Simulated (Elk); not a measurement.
Several settings converged on CuAu (P4mm, 2 atoms in the cell)

```
CELL_PARAMETERS angstrom
      2.81400     0.00000     0.00000
      0.00000     2.81400     0.00000
      0.00000     0.00000     3.68835
ATOMIC_POSITIONS crystal
  Cu 0.00000 0.00000 0.01356
  Au 0.50000 0.50000 0.50000
```

Base method: PBEsol, all-electron FP-LAPW, Elk's shipped species files, APW+lo basis with extra local orbitals (Elk 10.2.4).

Base settings: xctype = 22; rgkmax = 7.5; swidth = 0.00367493 Ha; ngridk = 4 4 3; gmaxvr = 14 1/bohr; nxlo = 2; lorbcnd = true; rmtscf = 0.89; lmaxi = 2; maxscl = 100.

**The density cutoff**

The second cell is the first with its lattice scaled by 0.98.

Elk raises gmaxvr to at least twice the plane-wave cutoff that rgkmax sets, so the row at 5.6 1/bohr ran at a higher value than the one typed.

The mesh stays at the base's, so the ladder's end is converged at best in this setting alone.

Only quantities that move along the ladder and can be compared are tabulated.

| gmaxvr | free energy less the last step's (meV/atom) | energy of the compressed cell less the first (meV/atom) |
|---|---|---|
| 5.6 1/bohr | -3.85 | 10.80 |
| 6.5 1/bohr | -3.36 | 10.68 |
| 7.2 1/bohr | -0.06 | 10.90 |
| 7.9 1/bohr | 0.22 | 10.52 |
| 9.2 1/bohr | 0.24 | 10.58 |
| 10.2 1/bohr | 0.28 | 10.36 |
| 11.2 1/bohr | 0.17 | 10.29 |
| 13 1/bohr | 0.07 | 10.35 |
| 14 1/bohr | 0.00 | 10.28 |

Coarsest gmaxvr that holds the free energy within 2 meV/atom of the last step, with all finer ones: 7.2 1/bohr; the step before is off by 3.4 meV/atom.

Coarsest gmaxvr that holds the energy of the compressed cell less the first within 0.2 meV/atom of the last step, with all finer ones: 10.2 1/bohr; the step before is off by 0.30 meV/atom.

The energy difference between the two cells stays within 1 meV/atom of the last step's from 5.6 1/bohr on, the total only from 7.2 1/bohr on: much of the error is common to both cells and cancels.

**The setting lmaxapw**

The mesh stays at the base's, so the ladder's end is converged at best in this setting alone.

Only quantities that move along the ladder and can be compared are tabulated.

| lmaxapw | free energy less the last step's (meV/atom) |
|---|---|
| 6 | -57.97 |
| 7 | -27.75 |
| 9 | -2.90 |
| 10 | -0.51 |
| 12 | 0.01 |
| 14 | 0.00 |

Coarsest lmaxapw that holds the free energy within 5 meV/atom of the last step, with all finer ones: 9; the step before is off by 28 meV/atom.

**The setting lmaxo**

The mesh stays at the base's, so the ladder's end is converged at best in this setting alone.

Only quantities that move along the ladder and can be compared are tabulated.

```tsv
lmaxo	free energy less the last step's (meV/atom)
3	4.23
4	3.74
5	0.17
7	0.25
8	0.00
```

Coarsest lmaxo that holds the free energy within 1 meV/atom of the last step, with all finer ones: 5; the step before is off by 3.7 meV/atom.

Two neighbours can agree and both be off: 3 and 4 differ by 0.50 meV/atom in the free energy, yet lie 4.23 and 3.74 meV/atom from the last step.

On the base run: the starting cell has typed, rounded lattice constants, without a prior relaxation at this level. Its lattice was rescaled by up to half a per cent. One atom was moved a little off its site on purpose. Spin polarisation is off. Values depend on the basis (sphere radii, cutoffs, local orbitals), which need not be converged. Without a gap this mesh is coarse (it stands for a supercell whose shortest vector is 11 Å).

Left out of this page: 1 run of the series outside the window shown, repeating another row's setting, or not comparable.
